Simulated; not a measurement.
Surface energy of the (211) surface of fcc Au in its 1x1 cell, outermost plane spacing 0.85 Å in the ideal cut, worked from total energies, which count from the potentials' own zero.

All values below come from PBE (plane waves to 420 eV, PAW).

Set-up: 13 atoms, 10.2 Å thick at the start (thin: gaps and levels are the slab's own); mesh 13x5x1; 0.1 eV smearing; dipole correction on; all atoms relaxed; start symmetry kept, larger cells not searched; no spin, no spin-orbit, no U.

```csv
quantity,value
"slab, Au13",-170939.0891 eV
"bulk cell, Au, on the slab's in-plane mesh",-13149.3283 eV
area of one face,21.167 Å²
```

Question: What surface energy follows, as the mean over the slab's two faces?

Answer: the slab holds N = 13 bulk cells, so E(slab) − N·E(bulk) = 2.179 eV. Divided by 2A = 42.33 Å² this is 51.5 meV/Å², and with 1 eV/Å² = 16.02 J/m², γ = 0.82 J/m².
